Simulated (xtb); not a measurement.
xtb 6.7.1, GFN2-xTB: Ti(Me)2(MeCp)2 (C[c-]1cccc1.C[c-]1cccc1.[CH3][Ti+2][CH3]), 35 atoms. The geometry is a generated start, not checked to be a minimum at this level.

| Quantity | Value |
|---|---|
| method | GFN2-xTB |
| --acc | 1 (default) |
| --etemp (K) | 300 (default) |
| detailed input (--input) | none: ANC optimiser, Lindh (1995) Hessian, microcycle=20, maxdispl=1.0, hlow=0.01 (default) |
| basis functions | 86 |
| valence electrons | 80 |

Charge 0 and multiplicity 1 are set for this test and not shown to be the ground state.

The structure is relaxed from this start with --opt LEVEL for the levels crude, sloppy, loose, lax, normal, tight, vtight, extreme, once each. Up to the end of the extreme run atoms move by at most 1.4 Å along an axis.

Question: Choose the cheapest level whose final energy lies within 20 meV of that of extreme.

Answer: normal: 42 cycles against 78, ending 1.9 meV above.

| level | cycles | energy above the extreme run (meV) | gradient norm (eV/Å) |
|---|---|---|---|
| crude | 1 | 48 | 0.072 |
| sloppy | 1 | 48 | 0.072 |
| loose | 1 | 48 | 0.072 |
| lax | 1 | 48 | 0.072 |
| normal | 42 | 1.9 | 0.012 |
| tight | 61 | 0.36 | 0.028 |
| vtight | 76 | under 0.01 | 0.0020 |
| extreme | 78 | — | 0.0019 |
